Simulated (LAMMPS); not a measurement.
Melts of Ni (fcc) cooled to 300 K at several rates.

All values are model results, not measurements: classical MD, pair style eam/alloy, file CuNi.eam.alloy (LAMMPS).

```json
[
 {"cooling rate (K/s)": "3e+12", "state": "crystallised", "density": "8.65 g/cm³ (one sample)", "coordination number": "12.3 (counted to 3.10 Å)", "rough cost": "30 core-minutes"},
 {"cooling rate (K/s)": "1e+13", "state": "crystallised", "density": "8.66 g/cm³ (one sample)", "coordination number": "11.9 (counted to 3.02 Å)", "rough cost": "11 core-minutes"},
 {"cooling rate (K/s)": "1e+14", "state": "glass", "density": "8.55 g/cm³ (one sample)", "coordination number": "12.9 (counted to 3.26 Å)", "rough cost": "4 core-minutes"}
]
```

Costs are rough and include melting and analysis.

Caution (rows 3e+12; 1e+13): the cell keeps the atom count and shape of the starting crystal, which eases freezing. Both crystallised samples are imperfect, well above the perfect fcc crystal in energy, so their densities are not those of perfect fcc Ni. The one cooled at 1e+13 K/s was still ordering while its density was averaged. With one sample per rate, the order of these two rows shows no trend with cooling rate.
